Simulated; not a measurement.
A frame of ab initio MD of amorphous Si34O68 on monolayer 1H MoS2 (0001) on the last leg of its preparation, 414 fs into this leg, kinetic temperature 554 K, at a set volume with crystal atoms held. The leg lasts 0.4 ps and starts with fresh velocities, so the frame isn't in equilibrium. It is a model cell: composition and starting density were chosen by hand.

```
Mo8O34S16Si17
1.0
   12.73860     0.00000     0.00000
    0.00000    11.03200     0.00000
    0.00000     0.00000    19.33692
Mo S Si O
16 32 34 68
Direct
  0.00000   0.16670   0.09634
  0.12497   0.41670   0.09634
  0.00000   0.66670   0.09634
  0.12497   0.91670   0.09634
  0.25003   0.16670   0.09634
  0.37500   0.41670   0.09634
  0.25003   0.66670   0.09634
  0.37500   0.91670   0.09634
  0.49998   0.16670   0.09634
  0.62503   0.41670   0.09634
  0.49998   0.66670   0.09634
  0.62503   0.91670   0.09634
  0.75000   0.16670   0.09634
  0.87498   0.41670   0.09634
  0.75000   0.66670   0.09634
  0.87498   0.91670   0.09634
  0.12497   0.08330   0.01551
  0.00000   0.33330   0.01551
  0.12497   0.58330   0.01551
  0.00000   0.83330   0.01551
  0.37500   0.08330   0.01551
  0.25003   0.33330   0.01551
  0.37500   0.58330   0.01551
  0.25003   0.83330   0.01551
  0.62503   0.08330   0.01551
  0.49998   0.33330   0.01551
  0.62503   0.58330   0.01551
  0.49998   0.83330   0.01551
  0.87498   0.08330   0.01551
  0.75000   0.33330   0.01551
  0.87498   0.58330   0.01551
  0.75000   0.83330   0.01551
  0.12497   0.08330   0.17712
  0.00000   0.33330   0.17712
  0.12497   0.58330   0.17712
  0.00000   0.83330   0.17712
  0.37500   0.08330   0.17712
  0.25003   0.33330   0.17712
  0.37500   0.58330   0.17712
  0.25003   0.83330   0.17712
  0.62503   0.08330   0.17712
  0.49998   0.33330   0.17712
  0.62503   0.58330   0.17712
  0.49998   0.83330   0.17712
  0.87498   0.08330   0.17712
  0.75000   0.33330   0.17712
  0.87498   0.58330   0.17712
  0.75000   0.83330   0.17712
  0.65147   0.55774   0.38645
  0.89219   0.25104   0.63562
  0.36372   0.82622   0.41678
  0.15922   0.98493   0.46275
  0.46106   0.10324   0.61817
  0.82538   0.36606   0.37329
  0.74250   0.77378   0.44630
  0.35116   0.62133   0.53439
  0.83560   0.36015   0.78860
  0.50164   0.62574   0.65713
  0.61446   0.30050   0.80184
  0.96272   0.30350   0.29737
  0.55813   0.48349   0.75022
  0.07421   0.37756   0.78136
  0.17110   0.37974   0.49334
  0.74637   0.32146   0.51595
  0.21495   0.13519   0.76344
  0.14950   0.21758   0.37237
  0.53868   0.90072   0.69175
  0.84867   0.63962   0.75645
  0.66915   0.57744   0.53766
  0.14026   0.87847   0.72978
  0.53265   0.19768   0.47591
  0.76558   0.81839   0.72539
  0.23175   0.02898   0.61712
  0.06916   0.65320   0.80647
  0.34438   0.32738   0.40207
  0.41514   0.58445   0.38437
  0.06711   0.42045   0.62041
  0.93276   0.96834   0.65726
  0.10438   0.63008   0.53006
  0.44860   0.10895   0.76586
  0.52821   0.92162   0.43993
  0.95527   0.84989   0.50627
  0.02584   0.90061   0.69296
  0.34380   0.70661   0.36872
  0.62430   0.36112   0.72370
  0.53716   0.58958   0.34990
  0.11286   0.50663   0.48156
  0.48545   0.77779   0.66847
  0.46401   0.27322   0.41409
  0.15464   0.08838   0.40594
  0.44298   0.18196   0.68942
  0.20503   0.13973   0.67532
  0.30068   0.36275   0.47809
  0.07352   0.36447   0.69757
  0.08596   0.56621   0.60408
  0.01475   0.71855   0.50848
  0.17163   0.99803   0.77822
  0.73269   0.45779   0.55631
  0.65020   0.87469   0.72287
  0.97461   0.64498   0.75134
  0.94139   0.12247   0.64476
  0.95301   0.36770   0.59812
  0.15711   0.34376   0.57441
  0.14906   0.74478   0.75871
  0.60169   0.61245   0.72555
  0.56232   0.42869   0.83303
  0.85294   0.85372   0.44965
  0.36505   0.45507   0.35265
  0.84514   0.25406   0.31739
  0.80067   0.74776   0.80323
  0.80751   0.50728   0.78044
  0.21646   0.90355   0.66088
  0.73892   0.29077   0.82786
  0.73591   0.70271   0.52033
  0.54218   0.17596   0.80913
  0.49364   0.20999   0.55628
  0.55989   0.04880   0.46730
  0.54761   0.99278   0.62454
  0.64462   0.86494   0.42279
  0.44872   0.49544   0.70814
  0.71544   0.43770   0.35277
  0.23667   0.67636   0.52036
  0.94575   0.42776   0.33952
  0.38492   0.61918   0.61009
  0.61756   0.53897   0.46534
  0.92855   0.91143   0.57868
  0.44946   0.80874   0.48046
  0.46995   0.96261   0.75637
  0.27055   0.25865   0.35044
  0.15713   0.25462   0.79272
  0.63865   0.28273   0.47562
  0.12685   0.51749   0.79747
  0.95657   0.35733   0.81607
  0.82901   0.94767   0.70260
  0.83966   0.30530   0.70783
  0.04008   0.69850   0.87630
  0.33394   0.13744   0.79262
  0.81106   0.70057   0.68454
  0.73959   0.66576   0.38602
  0.35142   0.03668   0.59048
  0.24751   0.88794   0.43906
  0.44299   0.93202   0.37620
  0.41001   0.57295   0.47089
  0.83851   0.34575   0.45534
  0.17327   0.03391   0.54269
  0.05505   0.21168   0.31506
  0.04689   0.92009   0.46072
  0.10768   0.29785   0.43812
  0.79256   0.22714   0.57476
  0.57433   0.60426   0.58512
```

Level of theory: PBE, scalar-relativistic without spin-orbit coupling (plane waves to 420 eV, PAW). Sampling: the zone centre alone; Fermi-Dirac width 0.1 eV; no spin polarisation.

Task: Give the forces on the atoms.

Result: 
```csv
atom,Fx,Fy,Fz
Mo1,-0.02,-0.35,0.15
Mo2,0.42,0.20,0.26
Mo3,0.03,-0.07,-0.05
Mo4,-0.05,-0.03,0.03
Mo5,-0.06,-0.01,0.01
Mo6,-0.01,-0.04,0.06
Mo7,-0.06,-0.11,0.07
Mo8,0.00,-0.03,0.04
Mo9,0.01,0.00,0.03
Mo10,0.02,-0.02,0.01
Mo11,0.02,-0.05,0.04
Mo12,-0.01,-0.04,0.03
Mo13,0.03,0.02,0.03
Mo14,-0.29,0.09,0.11
Mo15,0.01,-0.09,0.03
Mo16,0.08,-0.05,0.09
S17,-0.02,0.01,-0.07
S18,0.01,0.03,0.00
S19,-0.05,0.03,-0.21
S20,0.00,-0.03,-0.18
S21,0.00,0.02,-0.06
S22,-0.05,0.07,-0.10
S23,-0.02,0.02,-0.08
S24,-0.03,-0.01,-0.07
S25,0.00,0.02,-0.05
S26,0.00,0.03,-0.02
S27,0.00,0.02,-0.08
S28,0.00,0.01,-0.07
S29,0.04,0.02,-0.09
S30,0.02,0.05,-0.05
S31,0.05,0.04,-0.13
S32,0.01,0.01,-0.06
S33,0.12,-0.17,-0.15
S34,-0.69,-0.18,0.73
S35,0.06,0.15,0.00
S36,0.00,-0.01,0.08
S37,0.01,0.01,0.05
S38,0.13,0.03,-0.07
S39,0.02,0.03,0.02
S40,0.01,0.02,0.01
S41,-0.01,0.02,0.05
S42,0.01,0.02,0.01
S43,0.00,0.03,0.00
S44,0.01,0.02,0.04
S45,-0.04,-0.08,-0.03
S46,-0.19,0.07,-0.20
S47,-0.04,0.13,0.01
S48,-0.02,0.01,0.01
Si49,0.43,-0.46,-0.59
Si50,-3.42,2.54,-0.55
Si51,-2.16,2.73,-0.91
Si52,-0.38,-0.64,1.52
Si53,-0.61,1.65,-1.63
Si54,0.06,1.75,-0.81
Si55,0.40,0.48,-0.55
Si56,-1.51,1.54,1.23
Si57,-0.36,1.07,-2.97
Si58,0.10,-0.32,2.05
Si59,0.51,0.33,-0.30
Si60,-0.38,0.34,-1.55
Si61,-0.15,-0.71,0.35
Si62,2.30,0.70,-0.06
Si63,0.15,-0.92,0.76
Si64,0.75,1.04,2.04
Si65,-0.77,-0.29,-2.16
Si66,-0.17,0.28,1.09
Si67,-1.14,-0.26,0.42
Si68,1.53,-1.81,1.37
Si69,0.97,0.21,-0.36
Si70,0.70,1.41,-0.97
Si71,0.35,0.86,0.78
Si72,0.68,1.55,1.70
Si73,-0.07,0.68,1.97
Si74,2.07,-0.91,-2.91
Si75,3.75,2.97,-0.57
Si76,0.64,-2.07,-1.12
Si77,0.52,-1.00,0.34
Si78,-0.64,2.08,-1.05
Si79,2.84,-2.15,-0.24
Si80,0.66,0.58,-1.34
Si81,1.08,-2.49,-0.89
Si82,0.00,1.26,-2.46
O83,0.80,-0.09,1.08
O84,0.59,-0.37,0.14
O85,-0.26,-0.77,-0.21
O86,-0.85,0.20,0.53
O87,-0.09,1.80,-0.85
O88,-0.55,-1.64,-0.51
O89,-0.28,-1.73,1.03
O90,0.66,-1.01,-0.55
O91,0.86,-1.46,-0.57
O92,0.53,-0.67,-0.39
O93,-1.74,0.15,0.19
O94,-0.09,1.06,-0.33
O95,-0.35,-0.23,1.33
O96,-0.86,0.02,0.23
O97,-0.78,-0.61,0.94
O98,1.13,-2.03,-0.02
O99,1.29,-0.50,0.64
O100,-1.27,-0.81,-1.03
O101,1.33,-3.23,0.58
O102,-0.28,-0.53,-0.39
O103,-0.22,0.63,-0.13
O104,0.52,0.18,0.54
O105,0.36,1.07,-0.98
O106,-0.53,-0.04,-0.17
O107,0.16,-0.96,1.08
O108,0.17,0.81,1.79
O109,-0.54,-1.35,0.05
O110,-1.32,2.29,-0.62
O111,-0.14,-1.01,0.25
O112,0.14,-0.58,-0.43
O113,0.17,-0.54,0.65
O114,-0.11,0.10,0.33
O115,0.90,0.64,0.52
O116,-0.78,-1.60,0.65
O117,-0.41,3.63,0.69
O118,-0.26,0.69,0.35
O119,-0.06,-0.77,0.71
O120,-0.24,1.44,-1.43
O121,0.16,0.44,0.37
O122,-1.73,-0.19,0.33
O123,-0.79,0.67,0.97
O124,-0.03,-0.25,0.60
O125,-0.67,-0.47,-1.41
O126,-0.38,-0.15,-0.24
O127,0.39,1.03,-0.05
O128,0.16,0.85,-0.58
O129,-2.59,-1.74,-1.05
O130,-1.42,1.27,1.18
O131,0.71,-0.88,-0.11
O132,-0.69,-3.00,0.31
O133,0.92,-0.52,0.55
O134,-0.69,-1.18,0.28
O135,0.63,-0.60,-0.01
O136,-0.71,1.20,4.06
O137,-0.61,0.08,1.41
O138,-0.97,0.14,-2.68
O139,0.12,0.66,-0.17
O140,1.99,0.68,0.28
O141,2.37,-1.07,-0.66
O142,-0.95,-1.11,0.52
O143,1.14,-0.87,-2.22
O144,-0.56,-0.38,-0.32
O145,-0.67,0.10,-0.77
O146,1.34,0.05,-0.10
O147,-1.17,-0.01,0.35
O148,0.20,-0.16,-0.93
O149,0.38,0.75,-0.01
O150,-1.67,0.61,2.58
```
(forces in eV/Å)
